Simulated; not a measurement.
GaAs under load (space group I-4m2), r2SCAN with spin-orbit coupling, rigid bands run with an electronic-structure code. Condition of this run: biaxial stress in (001) of 1.2 GPa (compression positive) (the target of the relaxation). Band gap 0.94 eV, N_c = 3.67e17 cm⁻³ and N_v = 4.53e18 cm⁻³ at 300 K, conductivity masses along z (a = (0.00, 2.80, 2.85) Å; b = (2.80, 0.00, 2.85) Å; c = (2.80, 2.80, 0.00) Å) of 0.0653 mₑ (electrons) and 0.454 mₑ (holes). Take k_BT = 0.02585 eV.

A film of it is 8 nm thick, with its normal along the direction named. Estimate the confinement energies in an infinite well.

ħ²π²/(2m t²) = 0.376 eV·nm²/(m/mₑ × t²) gives 90.0 meV for electrons and 12.9 meV for holes, so the gap would widen to about 1.04 eV. Finite barriers and nonparabolic bands lower this, and with several valleys or bands the heaviest mass along the normal sets the lowest level, not this average.

Find the intrinsic carrier density and the intrinsic Fermi level.

n_i = √(N_c N_v) exp(−E_g/2k_BT) = 1.29e18 × exp(−18.18) = 1.6e10 cm⁻³. The level lies (k_BT/2) ln(N_v/N_c) = 32 meV from mid-gap (positive towards the conduction band). Each 0.1 eV added to the gap lowers n_i by a factor of 6.9.

What thermal injection velocity √(2k_BT/πm) limits a ballistic channel along the direction named?

2.11e7 cm/s for electrons and 7.98e6 cm/s for holes, a ratio of √(m_h/m_e) = 2.64, for dilute carriers.

Rigid bands with the computed gap; masses take one relaxation time for all states. Geometry: cell and atoms relaxed with PBEsol.
